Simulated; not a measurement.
# (CaS)11/(CdS)7 rock salt (001) superlattice on CaS (CdS held in this type, which need not be the stable form)

A (001) superlattice of 11 layers of CaS and 7 of CdS (both in the rock salt type), in-plane lattice that of CaS; the cell holds Ca11S18Cd7 (CdS held in this type, which need not be the stable form).

The numbers are results of PBE (plane waves to 420 eV, PAW), not measurements. Scalar-relativistic, without spin–orbit coupling; PBE gaps are too small against experiment. Its k-point mesh 8×8×1, Fermi–Dirac width 0.01 eV.

The period is 50.06 Å, the in-plane lattice vector is 4.039 Å and the strain of bulk CdS held on this lattice, in plane and along the normal comes out as +3.94 %, then -2.96 %. The PBE gap of the superlattice over the mesh and listed points off it comes out as 0.44 eV.

```yaml
crystal:
  lattice:
    - [4.03887, 0.00000, 0.00000]
    - [0.00000, 4.03887, 0.00000]
    - [0.00000, 0.00000, 50.06315]
  atoms:
    - { symbol: Ca, position: [0.00000, 0.00000, 0.99915] }
    - { symbol: S, position: [0.50000, 0.50000, 0.99954] }
    - { symbol: Ca, position: [0.50000, 0.50000, 0.05669] }
    - { symbol: S, position: [0.00000, 0.00000, 0.05656] }
    - { symbol: Ca, position: [0.00000, 0.00000, 0.11358] }
    - { symbol: S, position: [0.50000, 0.50000, 0.11363] }
    - { symbol: Ca, position: [0.50000, 0.50000, 0.17065] }
    - { symbol: S, position: [0.00000, 0.00000, 0.17064] }
    - { symbol: Ca, position: [0.00000, 0.00000, 0.22766] }
    - { symbol: S, position: [0.50000, 0.50000, 0.22767] }
    - { symbol: Ca, position: [0.50000, 0.50000, 0.28469] }
    - { symbol: S, position: [0.00000, 0.00000, 0.28469] }
    - { symbol: Ca, position: [0.00000, 0.00000, 0.34171] }
    - { symbol: S, position: [0.50000, 0.50000, 0.34171] }
    - { symbol: Ca, position: [0.50000, 0.50000, 0.39872] }
    - { symbol: S, position: [0.00000, 0.00000, 0.39874] }
    - { symbol: Ca, position: [0.00000, 0.00000, 0.45579] }
    - { symbol: S, position: [0.50000, 0.50000, 0.45575] }
    - { symbol: Ca, position: [0.50000, 0.50000, 0.51269] }
    - { symbol: S, position: [0.00000, 0.00000, 0.51282] }
    - { symbol: Ca, position: [0.00000, 0.00000, 0.57022] }
    - { symbol: S, position: [0.50000, 0.50000, 0.56984] }
    - { symbol: Cd, position: [0.50000, 0.50000, 0.62468] }
    - { symbol: S, position: [0.00000, 0.00000, 0.62572] }
    - { symbol: Cd, position: [0.00000, 0.00000, 0.67828] }
    - { symbol: S, position: [0.50000, 0.50000, 0.67799] }
    - { symbol: Cd, position: [0.50000, 0.50000, 0.73136] }
    - { symbol: S, position: [0.00000, 0.00000, 0.73145] }
    - { symbol: Cd, position: [0.00000, 0.00000, 0.78469] }
    - { symbol: S, position: [0.50000, 0.50000, 0.78469] }
    - { symbol: Cd, position: [0.50000, 0.50000, 0.83801] }
    - { symbol: S, position: [0.00000, 0.00000, 0.83793] }
    - { symbol: Cd, position: [0.00000, 0.00000, 0.89110] }
    - { symbol: S, position: [0.50000, 0.50000, 0.89138] }
    - { symbol: Cd, position: [0.50000, 0.50000, 0.94470] }
    - { symbol: S, position: [0.00000, 0.00000, 0.94365] }
```
